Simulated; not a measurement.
Step 1 of the relaxation of B on the Nb site in bcc Nb, charge 0: positions (Å) and forces (eV/Å). Computed with PBE, PAW (plane waves to 420 eV). 4×4×4 shifted k-points, no spin polarisation. The relaxation began from host sites. No random moves were made, so the site's symmetry is held.

```
54
Lattice="9.9327 0.0000 0.0000 0.0000 9.9327 0.0000 0.0000 0.0000 9.9327" Properties=species:S:1:pos:R:3:forces:R:3 pbc="T T T"
B      0.0000     0.0000     0.0000    0.0000    0.0000    0.0000
Nb     1.6554     1.6554     1.6554   -0.3591   -0.3591   -0.3591
Nb     0.0000     0.0000     3.3109    0.0000    0.0000   -0.2522
Nb     1.6554     1.6554     4.9663   -0.0467   -0.0467    0.0000
Nb     0.0000     0.0000     6.6218    0.0000    0.0000    0.2522
Nb     1.6554     1.6554     8.2772   -0.3591   -0.3591    0.3591
Nb     0.0000     3.3109     0.0000    0.0000   -0.2522    0.0000
Nb     1.6554     4.9663     1.6554   -0.0467    0.0000   -0.0467
Nb     0.0000     3.3109     3.3109    0.0000   -0.0480   -0.0480
Nb     1.6554     4.9663     4.9663    0.0018    0.0000    0.0000
Nb     0.0000     3.3109     6.6218    0.0000   -0.0480    0.0480
Nb     1.6554     4.9663     8.2772   -0.0467    0.0000    0.0467
Nb     0.0000     6.6218     0.0000    0.0000    0.2522    0.0000
Nb     1.6554     8.2772     1.6554   -0.3591    0.3591   -0.3591
Nb     0.0000     6.6218     3.3109    0.0000    0.0480   -0.0480
Nb     1.6554     8.2772     4.9663   -0.0467    0.0467    0.0000
Nb     0.0000     6.6218     6.6218    0.0000    0.0480    0.0480
Nb     1.6554     8.2772     8.2772   -0.3591    0.3591    0.3591
Nb     3.3109     0.0000     0.0000   -0.2522    0.0000    0.0000
Nb     4.9663     1.6554     1.6554    0.0000   -0.0467   -0.0467
Nb     3.3109     0.0000     3.3109   -0.0480    0.0000   -0.0480
Nb     4.9663     1.6554     4.9663    0.0000    0.0018    0.0000
Nb     3.3109     0.0000     6.6218   -0.0480    0.0000    0.0480
Nb     4.9663     1.6554     8.2772    0.0000   -0.0467    0.0467
Nb     3.3109     3.3109     0.0000   -0.0480   -0.0480    0.0000
Nb     4.9663     4.9663     1.6554    0.0000    0.0000    0.0018
Nb     3.3109     3.3109     3.3109    0.0475    0.0475    0.0475
Nb     4.9663     4.9663     4.9663    0.0000    0.0000    0.0000
Nb     3.3109     3.3109     6.6218    0.0475    0.0475   -0.0475
Nb     4.9663     4.9663     8.2772    0.0000    0.0000   -0.0018
Nb     3.3109     6.6218     0.0000   -0.0480    0.0480    0.0000
Nb     4.9663     8.2772     1.6554    0.0000    0.0467   -0.0467
Nb     3.3109     6.6218     3.3109    0.0475   -0.0475    0.0475
Nb     4.9663     8.2772     4.9663    0.0000   -0.0018    0.0000
Nb     3.3109     6.6218     6.6218    0.0475   -0.0475   -0.0475
Nb     4.9663     8.2772     8.2772    0.0000    0.0467    0.0467
Nb     6.6218     0.0000     0.0000    0.2522    0.0000    0.0000
Nb     8.2772     1.6554     1.6554    0.3591   -0.3591   -0.3591
Nb     6.6218     0.0000     3.3109    0.0480    0.0000   -0.0480
Nb     8.2772     1.6554     4.9663    0.0467   -0.0467    0.0000
Nb     6.6218     0.0000     6.6218    0.0480    0.0000    0.0480
Nb     8.2772     1.6554     8.2772    0.3591   -0.3591    0.3591
Nb     6.6218     3.3109     0.0000    0.0480   -0.0480    0.0000
Nb     8.2772     4.9663     1.6554    0.0467    0.0000   -0.0467
Nb     6.6218     3.3109     3.3109   -0.0475    0.0475    0.0475
Nb     8.2772     4.9663     4.9663   -0.0018    0.0000    0.0000
Nb     6.6218     3.3109     6.6218   -0.0475    0.0475   -0.0475
Nb     8.2772     4.9663     8.2772    0.0467    0.0000    0.0467
Nb     6.6218     6.6218     0.0000    0.0480    0.0480    0.0000
Nb     8.2772     8.2772     1.6554    0.3591    0.3591   -0.3591
Nb     6.6218     6.6218     3.3109   -0.0475   -0.0475    0.0475
Nb     8.2772     8.2772     4.9663    0.0467    0.0467    0.0000
Nb     6.6218     6.6218     6.6218   -0.0475   -0.0475   -0.0475
Nb     8.2772     8.2772     8.2772    0.3591    0.3591    0.3591
```

The cell's energy here lies 0.27 eV above the relaxed end, reached after 5 steps.
